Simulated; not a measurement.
What pressure 30 GPa does to ZnInGaO4

Take ZnInGaO₄ (space group R3m, No. 160; a = 3.315 Å, c = 25.754 Å (hexagonal axes)) as the base. This is an ordered model with Ga and Zn in separate layers; in the real crystal (R-3m) they share one site at random.

The change: a hydrostatic pressure of 30 GPa.

The values are results of PBEsol (plane waves to 420 eV, PAW, no spin-orbit coupling), earlier PAW set, not measurements. Settings: 12×12×12 k-points, 0.05 eV Fermi–Dirac smearing.

The volume per atom decreases by 1.43 Å³ to 10.24 Å³ and the c/a ratio drops by 0.028, from 7.769 to 7.741. The shortest interatomic distance falls by 0.079 Å (1.914 Å → 1.835 Å) and the enthalpy H = E + PV relative to the base's energy amounts to +2.04 eV/atom. The band gap rises by 0.513 eV to 1.69 eV and the gap character remains direct at Γ. The width of the top valence band rises by 0.20 eV (0.50 eV → 0.70 eV) and the valence-band top at Γ (three highest levels, from the VBM) goes from 0.00, 0.00, -0.57 eV to 0.00, 0.00, -0.82 eV.

Final structure:

```
CELL_PARAMETERS angstrom
      1.58886     0.91733     8.19951
     -1.58886     0.91733     8.19951
      0.00000    -1.83466     8.19951
ATOMIC_POSITIONS crystal
  In 0.99754 0.99754 0.99754
  Ga 0.21249 0.21249 0.21249
  Zn 0.78158 0.78158 0.78158
  O  0.13522 0.13522 0.13522
  O  0.87891 0.87891 0.87891
  O  0.28856 0.28856 0.28856
  O  0.70569 0.70569 0.70569
```

Load acts through the strain it causes; cell and atoms are relaxed under it. Whether these cells are dynamically stable was not tested. Competing high-pressure phases were not computed.

The program is a first-principles code.
